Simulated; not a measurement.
Start of a relaxation of (Hf,Nb)N alloy cell HfNbN2 (rock salt start), prepared with a machine-learned potential:

```
CELL_PARAMETERS angstrom
      0.00000     4.48488     4.48488
      4.48586    -0.00023     4.48511
      4.48586     4.48511    -0.00023
ATOMIC_POSITIONS crystal
  Nb 0.00000 0.00000 0.00000
  Hf 0.00000 0.00000 0.50000
  Nb 0.00000 0.50000 0.00000
  Nb 0.00000 0.50000 0.50000
  Hf 0.50000 0.00000 0.00000
  Nb 0.50000 0.00000 0.50000
  Hf 0.50000 0.50000 0.00000
  Hf 0.50000 0.50000 0.50000
  N  0.25345 0.24655 0.24655
  N  0.25626 0.25000 0.75000
  N  0.25700 0.75000 0.25000
  N  0.25345 0.74655 0.74655
  N  0.74655 0.25345 0.25345
  N  0.74300 0.25000 0.75000
  N  0.74374 0.75000 0.25000
  N  0.74655 0.75345 0.75345
```

Method: PBE (plane waves to 420 eV, PAW). Scalar-relativistic, without spin–orbit coupling; the runs are not spin-polarised. Its k-point mesh 5×5×5, Fermi–Dirac width 0.05 eV.

Held fixed: nothing of the cell; free forces relaxed under 0.03 eV/Å.

Task: What does it relax into, and how much energy is released?

Result: The energy falls by 0.019 eV, and the end has space group Imma, which the start had and the run cannot lower.

```
CELL_PARAMETERS angstrom
      0.00000     4.48060     4.48060
      4.48841    -0.00671     4.48731
      4.48841     4.48731    -0.00671
ATOMIC_POSITIONS crystal
  Nb 0.00000 0.00000 0.00000
  Hf 0.00000 0.00000 0.50000
  Nb 0.00000 0.50000 0.00000
  Nb 0.00000 0.50000 0.50000
  Hf 0.50000 0.00000 0.00000
  Nb 0.50000 0.00000 0.50000
  Hf 0.50000 0.50000 0.00000
  Hf 0.50000 0.50000 0.50000
  N  0.25174 0.24826 0.24826
  N  0.25263 0.25000 0.75000
  N  0.25452 0.75000 0.25000
  N  0.25174 0.74826 0.74826
  N  0.74826 0.25174 0.25174
  N  0.74548 0.25000 0.75000
  N  0.74737 0.75000 0.25000
  N  0.74826 0.75174 0.75174
```
